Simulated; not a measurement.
Start from AlP in the zinc blende structure (space group F-43m, No. 216; a = 5.4786 Å).

Levels (PAW): r2SCAN (500 eV, no spin-orbit coupling); HSE06 (420 eV, scalar-relativistic without spin-orbit coupling).

Its gap is 1.93 eV with r2SCAN and 2.28 eV with HSE06.

It is then changed as follows: In replaces 25.0 % of the Al, ordered in a cell of 8 atoms (starting symmetry I-42m) and fully relaxed.

With r2SCAN the gap becomes 2.02 eV.

If the HSE06 correction stayed the same, what would the HSE06 gap be, and what does the HSE06 run give?

A rigid correction of +0.35 eV gives 2.37 eV. The HSE06 run gives 2.37 eV, so the two effects roughly add.

Single points use the geometry relaxed with r2SCAN. HSE06 gaps are upper bounds (no full band path). Each cell is one ordered arrangement of few atoms, which overstates ordering effects compared with a random alloy. Stability against distortions was not tested.
